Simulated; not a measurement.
**Defect calculation: V_Ru+Mn_Ru in hcp Ru**

Method: PBE, PAW (plane waves to 420 eV). Cell and caveats: 48-site cell; 4×4×4 shifted k-points; start: the Ru site; Ru 2.72 Å away; no Hubbard U; not converged in cell size; the relaxation kept the symmetry of the starting site; relaxed from one start, so a lower configuration may exist; flagged in the runs: a host that isn't quite at rest in this cell.

Neighbours after relaxation, in Å: of the emptied site: Ru 2.63, Ru 2.63, Ru 2.63, Ru 2.63, Ru 2.63, Ru 2.63, Ru 2.70, Ru 2.71 (the shell may go on); of the Mn atom: Ru 2.65, Ru 2.65, Ru 2.65, Ru 2.65, Ru 2.65, Ru 2.65, Ru 2.70, Ru 2.70 (the shell may go on).

Formation energies E_f are those of the neutral cell. Chemical conditions: host crystal and elements as references (Δμ(Ru) = 0.00 eV, Δμ(Mn) = 0.00 eV; Mn taken from its element, since no compound that bounds it was computed at this level; only phases computed here count, gases as isolated molecules at 0 K). Reference phases: Mn: fcc-type Mn, layered antiferromagnet (not the stable α-Mn, which would raise E_f somewhat), Ru: hcp Ru.

The name describes the start; the neighbours show where the atoms ended.

```tsv
charge	moment (μB)	largest move off a lattice site (Å)	E_f, host crystal and elements as references (eV)
0	1.8	0.04	2.79
```

The host is a metal, so a fractional moment is normal and there are no charge-transition levels in a gap.

Starting moments that weren't kept: charge 0 began with 4 μB and ended with 1.8.

Flagged in the runs: a host that isn't quite at rest in this cell.

All states together cost very roughly 120 core-minutes.
